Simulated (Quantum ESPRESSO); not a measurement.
# Relaxation of cell and atoms of GaAs (F-43m, 2 atoms in the cell) at several settings

```
CELL_PARAMETERS angstrom
      0.00000     2.89953     2.89953
      2.89953     0.00000     2.89953
      2.89953     2.89953     0.00000
ATOMIC_POSITIONS crystal
  Ga 0.00000 0.00000 0.00000
  As 0.25000 0.25000 0.25000
```

Base: Quantum ESPRESSO with revPBE, SSSP 1.1.2 efficiency (PBE) pseudopotentials. Its settings: ecutwfc = 70 Ry; ecutrho = 560 Ry; occupations = smearing; smearing = gauss; degauss = 0.019992 Ry; input_dft = revpbe; potentials = {Ga: Ga.pbe-dn-kjpaw_psl.1.0.0.UPF, As: As.pbe-n-rrkjus_psl.0.2.UPF}; K_POINTS = automatic 8 8 8 0 0 0; conv_thr = 1e-10 Ry; mixing_beta = 0.4. Starting volume 24.38 Å³ per atom.

Each line gives the change from the base single point and the result:

- calculation: scf → vc-relax; tprnfor: true → default; tstress: true → default; ecutwfc: 70 Ry → 50 Ry; ecutrho: 560 Ry → 250 Ry; input_dft: revpbe → default; pseudopotentials: {Ga: Ga.pbe-dn-kjpaw_psl.1.0.0.UPF, As: As.pbe-n-rrkjus_psl.0.2.UPF} → {Ga: ga_lda_v1.4.uspp.F.UPF, As: as_lda_v1.uspp.F.UPF} [DFT, LDA (PZ), plane waves, GBRV 1.5 ultrasoft (LDA) pseudopotentials]: pressure -0.10 GPa; final cell a = b = c = 3.968 Å, α = β = γ = 60.00°; final volume per atom 22.09 Å³; relaxation steps 4.
- calculation: scf → vc-relax; tprnfor: true → default; tstress: true → default; ecutwfc: 70 Ry → 42 Ry; ecutrho: 560 Ry → 336 Ry: pressure -0.16 GPa; final cell a = 4.0575 Å, b = 4.0575 Å, c = 4.0575 Å, α = 60.00°, β = 60.00°, γ = 60.00°; final volume per atom 23.62 Å³; relaxation steps 3; free energy against the base single point 51.8 meV/atom. This rise comes from the lower cutoff, not from the relaxation, which can only lower the energy at fixed settings. The cell is also too small for revPBE: at 70 Ry the starting cell has a pressure of only -0.41 GPa, which calls for a much smaller contraction. The stress at 42 Ry is not converged.

The starting cell comes from a database of computed structures (which also holds hypothetical and non-ambient phases and stackings), without a prior relaxation at this level. Its lattice was rescaled by a random factor within 2.5 % of one. The run gives no clean gap (levels at the Fermi energy touch, overlap or are partly filled at this smearing), which alone does not show that the compound is a metal.
